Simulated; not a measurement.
A structure of (In,Ga)2O3 alloy cell Ga3InO6 (bixbyite start) off equilibrium:

```
CELL_PARAMETERS angstrom
      9.63353    -0.00622     0.00009
     -0.00622     9.63067    -0.00312
      0.00009    -0.00312     9.62687
ATOMIC_POSITIONS crystal
  Ga 0.75657 0.25228 0.24659
  Ga 0.24270 0.74106 0.75055
  Ga 0.24885 0.25648 0.24455
  Ga 0.75124 0.74354 0.74827
  In 0.24898 0.74570 0.25420
  Ga 0.74749 0.25535 0.75031
  Ga 0.24754 0.25926 0.75055
  Ga 0.75673 0.74746 0.25405
  In 0.99814 0.25043 0.46451
  In 0.50039 0.74742 0.96525
  Ga 0.03140 0.49856 0.24565
  In 0.53489 0.99817 0.74426
  Ga 0.46080 0.50112 0.74561
  Ga 0.96423 0.99995 0.24388
  In 0.25133 0.03228 0.50164
  Ga 0.75471 0.53457 0.00453
  Ga 0.74663 0.46665 0.50273
  Ga 0.24430 0.96970 0.00139
  Ga 0.99582 0.75050 0.03362
  Ga 0.50008 0.25839 0.53229
  In 0.02954 0.99462 0.75549
  Ga 0.53874 0.49911 0.25519
  Ga 0.24200 0.46932 0.99644
  Ga 0.75295 0.96084 0.49555
  In 0.47642 0.00471 0.25471
  Ga 0.96257 0.49983 0.75390
  Ga 0.75823 0.03590 0.99839
  Ga 0.24740 0.52948 0.50095
  In 0.50064 0.25816 0.03027
  Ga 0.99477 0.74072 0.53272
  Ga 0.50757 0.73618 0.47410
  Ga 0.00001 0.25347 0.96839
  O  0.33279 0.61189 0.88447
  O  0.83943 0.10738 0.37705
  O  0.10992 0.34642 0.11444
  O  0.61598 0.82881 0.61398
  O  0.89674 0.15957 0.11583
  O  0.38836 0.65548 0.62276
  O  0.62154 0.16156 0.87760
  O  0.10255 0.64222 0.39037
  O  0.38087 0.35317 0.87268
  O  0.89770 0.83843 0.38151
  O  0.11826 0.10778 0.33179
  O  0.61957 0.59986 0.84144
  O  0.87887 0.39652 0.33959
  O  0.36630 0.89174 0.84025
  O  0.33841 0.38851 0.60696
  O  0.84330 0.88463 0.11081
  O  0.11393 0.16324 0.62790
  O  0.61655 0.65305 0.12851
  O  0.37924 0.40545 0.15425
  O  0.87296 0.88282 0.64903
  O  0.61386 0.34431 0.38392
  O  0.11272 0.83221 0.89029
  O  0.87823 0.34949 0.62379
  O  0.38239 0.85413 0.11369
  O  0.39036 0.17343 0.38178
  O  0.88651 0.65734 0.88517
  O  0.63530 0.11227 0.14939
  O  0.11321 0.60176 0.65842
  O  0.39122 0.59856 0.35742
  O  0.87794 0.12095 0.84889
  O  0.63231 0.87987 0.34851
  O  0.11035 0.38886 0.84497
  O  0.16203 0.38689 0.37813
  O  0.67066 0.88296 0.88789
  O  0.14931 0.86394 0.60791
  O  0.66560 0.39076 0.12010
  O  0.10932 0.89495 0.14977
  O  0.60953 0.38901 0.65501
  O  0.88475 0.61414 0.15678
  O  0.38517 0.13225 0.65804
  O  0.33567 0.12220 0.11262
  O  0.84411 0.61354 0.61258
  O  0.36421 0.87137 0.40476
  O  0.84330 0.38817 0.89306
  O  0.15670 0.12230 0.89971
  O  0.65991 0.61352 0.39488
  O  0.14512 0.61255 0.10337
  O  0.66330 0.11853 0.59739
```

Computed with PBE (plane waves to 420 eV, PAW). Spin–orbit coupling is left out. Its k-point mesh 2×2×2 shifted by 0.5, 0.5, 0.5, Fermi–Dirac width 0.01 eV.

Q: What forces act on the atoms (eV/Å, in the order given), and what is the pressure?

A: 
```tsv
atom	Fx	Fy	Fz
Ga1	-0.064	-0.005	0.013
Ga2	0.022	0.034	0.058
Ga3	0.076	-0.073	0.047
Ga4	-0.087	0.053	0.005
In5	-0.044	0.011	0.002
Ga6	-0.011	-0.074	-0.010
Ga7	-0.005	-0.090	-0.002
Ga8	-0.004	0.019	0.049
In9	-0.047	0.066	-0.152
In10	-0.044	-0.008	-0.103
Ga11	0.104	0.005	0.070
In12	0.209	0.099	-0.054
Ga13	-0.081	0.026	-0.004
Ga14	-0.018	0.054	0.023
In15	0.057	0.135	0.057
Ga16	-0.073	0.058	-0.055
Ga17	-0.019	-0.089	-0.022
Ga18	-0.006	-0.058	0.081
Ga19	0.051	0.007	0.113
Ga20	-0.028	-0.070	0.052
In21	0.112	-0.010	0.067
Ga22	0.042	-0.034	0.055
Ga23	0.057	-0.110	-0.032
Ga24	-0.028	-0.026	-0.018
In25	-0.047	-0.099	0.044
Ga26	-0.036	0.036	0.033
Ga27	-0.040	0.098	-0.009
Ga28	0.081	0.069	-0.006
In29	-0.010	0.026	0.080
Ga30	0.009	0.060	0.111
Ga31	-0.145	0.067	-0.090
Ga32	0.038	-0.080	-0.125
O33	0.038	-0.043	0.025
O34	0.043	-0.023	0.013
O35	-0.027	0.021	-0.072
O36	-0.064	0.002	0.022
O37	-0.019	0.015	-0.042
O38	-0.026	-0.024	-0.089
O39	-0.059	0.019	0.032
O40	0.048	0.060	-0.022
O41	-0.055	-0.064	0.166
O42	0.079	0.016	0.036
O43	-0.072	0.030	0.071
O44	-0.059	0.029	0.049
O45	0.094	-0.024	0.017
O46	0.080	0.019	-0.055
O47	-0.017	0.038	0.015
O48	0.007	0.118	-0.055
O49	-0.082	-0.065	-0.127
O50	0.005	0.030	-0.098
O51	0.087	-0.035	-0.038
O52	0.111	-0.031	0.005
O53	0.060	-0.079	0.028
O54	-0.112	0.088	-0.029
O55	0.008	-0.047	-0.111
O56	0.033	-0.062	-0.048
O57	0.038	-0.032	0.011
O58	-0.012	0.017	-0.008
O59	-0.134	0.004	0.023
O60	-0.125	0.005	0.002
O61	0.063	0.031	-0.022
O62	0.121	-0.021	-0.015
O63	-0.041	0.028	-0.031
O64	-0.069	-0.030	-0.035
O65	-0.033	0.019	-0.019
O66	-0.063	0.050	0.045
O67	0.005	0.117	-0.011
O68	0.046	0.081	-0.021
O69	-0.049	-0.093	0.041
O70	-0.053	0.029	-0.023
O71	0.065	-0.052	0.013
O72	0.073	-0.057	0.020
O73	0.056	0.050	-0.049
O74	-0.032	-0.102	0.022
O75	-0.040	0.144	0.015
O76	-0.047	0.075	0.048
O77	0.048	-0.090	-0.018
O78	0.058	-0.127	0.010
O79	0.028	-0.056	0.103
O80	-0.026	-0.079	-0.071
```

Pressure: -0.21 GPa.
